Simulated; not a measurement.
Output of an unnamed-code run (abridged):

```
WARN dft: RAYON_NUM_THREADS=1 ignored (pool sized by the plan → 1); use --threads N
basis.fft_grid_basis auto: the FFT boxes are laid along the combinations [[1, 0, 1], [0, 1, 1], [0, 0, 1]] of the cell's own vectors, 2.687, 2.687 and 4.829 Å …
Pseudopotentials: kind: paw
Pseudopotential: Fe, paw, valence charge 16
Pseudopotential: Si, paw, valence charge 4
Crystal: 3 atoms, lattice volume = 32.048 Å³
Basis set: ecut = 420 eV, 627 PW (Γ), FFT grids on a1+a3, a2+a3, a3, exchange–correlation on 36×36×72 points (8 copies of the dense FFT grid, shifted against one another)
Bands: 27, of which v1, the nominal top of the filled ones, is band 18 counted from 1 (17 counted from 0)
Symmetry: 8 space group operations
Space group: I4mm (ITA 107), of the structure as read, at distance tolerance 3.2e-5 Å
Magnetic group: BNS 107.227 (UNI 887), of the structure as read, at distance tolerance 3.2e-5 Å
k-points: 163 of 1728 (time reversal used)
PAW frozen core: Fe, regenerated for the run's functional, and the local potential with it
PAW frozen core: Si, regenerated for the run's functional, and the local potential with it
Initial density: superposition of atomic densities (chi_scale 0.1, normalization cell)
Starting moments: Σ|m| = 8 μB on 2 of 3 sites
Initial wavefunctions: pseudopotential atomic-orbital guess
Eigensolver: davidson
Functional: x = pbesol(κ = 0.804, μ = 0.12345679012345678), c = pbesol(β = 0.046)
SCF iter   1: F=—  HF=-9522.351107 eV  |F-HF|=—  |Δ(HF+E_count)|=         —  Δρ=3.16e-1 (↑3.16e-1 ↓1.79e-1)  dr2=5.11e0  dr2_m=1.76e1  M=2.352 μB ∫|m|=2.614 μB  β_m=0.30  ethr=3.10e-3  ⟨swp⟩=5.2  Hψ=35279  notcnv=0
Mixer restart at iter 1: flushing history
all-band conjugate gradients solve this SCF's bands
preconditioner: auto → Kerker (q_TF=auto, 2.782 Å⁻¹)
spin=Collinear: Kerker preconditioning applied to the charge; magnetization (m = ρ↑ − ρ↓) channel mixes plain (no charge-response kernel on spin).
SCF iter   2: F=—  HF=-9518.974662 eV  |F-HF|=—  |Δ(HF+E_count)|=    3.38e0  Δρ=1.63e-1 (↑1.63e-1 ↓1.41e-1)  dr2=2.89e-1  dr2_m=6.70e0  M=2.690 μB ∫|m|=2.986 μB  β_m=0.49  ethr=3.10e-3  ⟨swp⟩=3.2  Hψ=18521  notcnv=0  defer=795
SCF iter   3: F=—  HF=-9520.121976 eV  |F-HF|=—  |Δ(HF+E_count)|=    1.15e0  Δρ=7.12e-2 (↑7.12e-2 ↓5.38e-2)  dr2=1.53e-1  dr2_m=1.12e0  M=2.434 μB ∫|m|=2.739 μB  β_m=0.58  ethr=8.02e-4  ⟨swp⟩=3.0  Hψ=19107  notcnv=0  defer=796
SCF iter   4: F=—  HF=-9520.301879 eV  |F-HF|=—  |Δ(HF+E_count)|=   1.80e-1  Δρ=1.24e-2 (↑1.15e-2 ↓1.24e-2)  dr2=2.60e-1  dr2_m=6.63e-4  M=2.398 μB ∫|m|=2.708 μB  β_m=0.76  ethr=4.26e-4  ⟨swp⟩=2.1  Hψ=14193  notcnv=0  defer=807
SCF iter   5: F=—  HF=-9520.228527 eV  |F-HF|=—  |Δ(HF+E_count)|=   7.34e-2  Δρ=8.62e-3 (↑6.35e-3 ↓8.62e-3)  dr2=4.37e-2  dr2_m=7.83e-4  M=2.276 μB ∫|m|=2.558 μB  β_m=0.88  ethr=4.26e-4  ⟨swp⟩=2.4  Hψ=14679  notcnv=0  defer=802
SCF iter   6: F=—  HF=-9520.246673 eV  |F-HF|=—  |Δ(HF+E_count)|=   1.81e-2  Δρ=4.58e-3 (↑4.58e-3 ↓2.54e-3)  dr2=1.05e-2  dr2_m=3.45e-4  M=2.308 μB ∫|m|=2.593 μB  β_m=0.83  ethr=1.21e-4  ⟨swp⟩=2.2  Hψ=14604  notcnv=0  defer=784
SCF iter   7: F=—  HF=-9520.247614 eV  |F-HF|=—  |Δ(HF+E_count)|=   9.41e-4  Δρ=1.61e-3 (↑1.61e-3 ↓1.13e-3)  dr2=1.03e-3  dr2_m=2.77e-4  M=2.325 μB ∫|m|=2.612 μB  β_m=0.74  ethr=2.92e-5  ⟨swp⟩=2.3  Hψ=14920  notcnv=0  defer=784
SCF iter   8: F=—  HF=-9520.247447 eV  |F-HF|=—  |Δ(HF+E_count)|=   1.67e-4  Δρ=5.20e-4 (↑5.20e-4 ↓2.47e-4)  dr2=6.24e-5  dr2_m=3.12e-5  M=2.321 μB ∫|m|=2.607 μB  β_m=0.87  ethr=2.86e-6  ⟨swp⟩=2.6  Hψ=12215  notcnv=0  defer=784
SCF iter   9: F=—  HF=-9520.247455 eV  |F-HF|=—  |Δ(HF+E_count)|=   7.50e-6  Δρ=1.59e-4 (↑1.59e-4 ↓7.06e-5)  dr2=1.37e-5  dr2_m=8.98e-7  M=2.320 μB ∫|m|=2.606 μB  β_m=0.91  ethr=1.73e-7  ⟨swp⟩=2.4  Hψ=12884  notcnv=0  defer=784
SCF iter  10: F=—  HF=-9520.247456 eV  |F-HF|=—  |Δ(HF+E_count)|=   9.16e-7  Δρ=3.96e-5 (↑3.96e-5 ↓3.52e-5)  dr2=1.45e-6  dr2_m=8.73e-8  M=2.321 μB ∫|m|=2.606 μB  β_m=0.95  ethr=3.80e-8  ⟨swp⟩=2.2  Hψ=10501  notcnv=0  defer=784
SCF iter  11: F=—  HF=-9520.247456 eV  |F-HF|=—  |Δ(HF+E_count)|=   8.41e-9  Δρ=1.05e-5 (↑7.46e-6 ↓1.05e-5)  dr2=5.38e-8  dr2_m=7.52e-9  M=2.321 μB ∫|m|=2.606 μB  β_m=0.98  ethr=4.04e-9  ⟨swp⟩=2.0  Hψ=10876  notcnv=0  defer=784
SCF iter  12: F=—  HF=-9520.247456 eV  |F-HF|=—  |Δ(HF+E_count)|=   1.60e-8  Δρ=7.13e-6 (↑4.12e-6 ↓7.13e-6)  dr2=3.69e-8  dr2_m=1.49e-9  M=2.321 μB ∫|m|=2.606 μB  β_m=0.99  ethr=1.49e-10  ⟨swp⟩=1.6  Hψ=10416  notcnv=0  defer=784
SCF iter  13: F=-9520.247456 eV  HF=-9520.247456 eV  |F-HF|=8.65e-9  |Δ(HF+E_count)|=  9.95e-10  Δρ=2.94e-6 (↑2.62e-6 ↓2.94e-6)  dr2=9.17e-9  dr2_m=1.46e-10  M=2.321 μB ∫|m|=2.606 μB  ethr=1.03e-10  ⟨swp⟩=7.2  Hψ=35083  notcnv=0
SCF 1 converged in 13 iterations: F = -9520.247456 eV  dr2 = 9.17e-9
SCF converged after 13 iterations
Magnetization: 2.3209 μB (19.1604 up, 16.8396 down)
Absolute magnetization: 2.6064 μB (∫|ρ↑−ρ↓|, with the PAW one-centre terms)
Spin contamination: 0.0344 ħ² per cell (⟨S²⟩ above its minimum at these occupations)
Per-site moments (μB) at R_I (Å): [(1.1328609571908559, 0.9671419337063752), (1.2944825689283173, 0.9793707523831667), (-0.05335560182938232, 0.9671419337063752)]
Free energy (F): -9520.247456 eV
Harris-Foulkes:  -9520.247456 eV  (|F-HF|=8.65e-9)
Internal energy: -9520.236398 eV  (E = F + TS)
E sigma→0 (E₀):  -9520.241927 eV
Entropy (-TS):   -0.011058 eV (-3.686 meV/atom)
Fermi energy:    18.164643 eV
--- Per-component energies (eV) ---
  E_band       = -389.685225
  E_kinetic    = 757.934479
  E_local      = -4816.011321  (includes V_loc(G=0)·N_el)
  E_nonlocal   = 458.749972
  E_hartree    = 2080.630935
  E_xc         = -294.414972
  E_vxc        = -356.998116  (∫ρ·V_xc dr)
  E_paw        = -3166.779365  (= ΣΔE_a)
  E_vpaw       = -594.617359  (= ΣTr[D̂ρ^β])
  E_aug_tail   = 0.001734  (compensation charges beyond the density's cutoff)
  E_ewald      = -4540.737824
  E_core_change = 0.389964  (= ΣΔE_core)
  E_smearing   = -0.011058  (= −TS)
  E_closure    = 0.000000  (closes the sum)
  Σ components = -9520.247456   (vs F -9520.247456, Δ=0.00e0)
--- Forces (eV/Å), atoms counted from 1 ---
  atom   1  Fe     0.00000000    -0.00000000    -0.68572071
  atom   2  Fe    -0.00000000    -0.00000000     0.51248804
  atom   3  Si    -0.00000000     0.00000000     0.17323311
  max |Σ_I F_I| component: 4.40e-7 eV/Å
--- Stress (GPa, compression-positive) ---
       -5.771101       0.000000      -0.000000
        0.000000      -5.771101       0.000000
        0.000000      -0.000000      -6.050883
  P = ⅓ Tr σ = -5.8644 GPa (-58.644 kbar)
  The stress holds the Pulay correction. Without it, at fixed plane waves, as pw.x and ABINIT print it: P = -5.9536 GPa
--- Band table (eV; the first three rows and the last of 326) ---
  k-point 0 ↑: bands = ["-69.0961", "-68.9640", "-35.3586", "-35.2556", "-35.2556", "-35.1142", "-35.1061", "-35.1061", "5.2126", "11.9085", "14.0108", "14.5410", "15.4673", "16.5782", "16.5782", "16.8313", "16.8313", "17.0473", "17.4810", [...]
  k-point 1 ↑: bands = ["-69.0938", "-68.9632", "-35.3559", "-35.2645", "-35.2639", "-35.1210", "-35.1125", "-35.1053", "5.4926", "12.1431", "14.1258", "14.6334", "15.2278", "16.2290", "16.5016", "16.5069", "16.9319", "16.9862", "17.6780", [...]
  k-point 2 ↑: bands = ["-69.0877", "-68.9607", "-35.3500", "-35.2867", "-35.2836", "-35.1450", "-35.1300", "-35.1012", "6.3081", "12.7778", "14.3680", "14.6431", "14.9009", "15.6544", "16.2990", "16.3133", "16.5914", "17.1664", "17.3399", [...]
  k-point 162 ↓: bands = ["-67.6559", "-67.5747", "-33.8912", "-33.8815", "-33.8815", "-33.7538", "-33.7538", "-33.7471", "5.8620", "9.9352", "14.8099", "14.9452", "16.8926", "16.8926", "16.9596", "18.4518", "18.9003", "18.9003", "19.0938", [...]
```

The structure:

```xyz
3
Lattice="-1.3434 1.3434 4.4392 1.3434 -1.3434 4.4392 1.3434 1.3434 -4.4392" Properties=species:S:1:pos:R:3 pbc="T T T"
Fe     0.0000     0.0000     3.0654
Fe     0.0000     0.0000     5.8630
Si     0.0000     0.0000     0.0000
```
Moments meant for the start (each program seeds them in its own way; μB, in the order of the atoms Fe Fe Si): 4.0 4.0 0.0.

Reconstruct the input of this run.

Other spellings and defaults could give the same log, and not every line can be read from it. The input that was run (DFT, PBEsol, plane waves, default PAW files made with PBE):

Unnamed-code input:
```yaml
crystal:
  lattice:
    - [-1.343443, 1.343443, 4.439212]
    - [1.343443, -1.343443, 4.439212]
    - [1.343443, 1.343443, -4.439212]
  atoms:
    - { symbol: Fe, position: [0.345262, 0.345262, 0.000000], spin: 4.0 }
    - { symbol: Fe, position: [0.660370, 0.660370, 0.000000], spin: 4.0 }
    - { symbol: Si, position: [0.000000, 0.000000, 0.000000] }
basis:
  ecutwfc: 420.0
kpoints:
  mp_grid: { grid: [12, 12, 12] }
hamiltonian:
  xc: pbesol
  pseudopotentials: { kind: paw }
magnetization:
  spin_polarized: true
scf:
  occupations: { method: gaussian, width: 0.1 }
output:
  forces: true
  eigenvalues: true
  stress: true
```

The starting cell comes from a database of computed structures (which also holds hypothetical and non-ambient phases and stackings), without a prior relaxation at this level. Its lattice was rescaled by up to half a per cent. One atom was moved a little off its site on purpose. The magnetic order is the one reached from the typed start; others were not searched systematically. With a pressure of about -6 GPa the cell is away from its equilibrium volume at this level. The unnamed code's pressure includes its estimate of the finite-basis (Pulay) stress.

The unnamed code is a first-principles code.
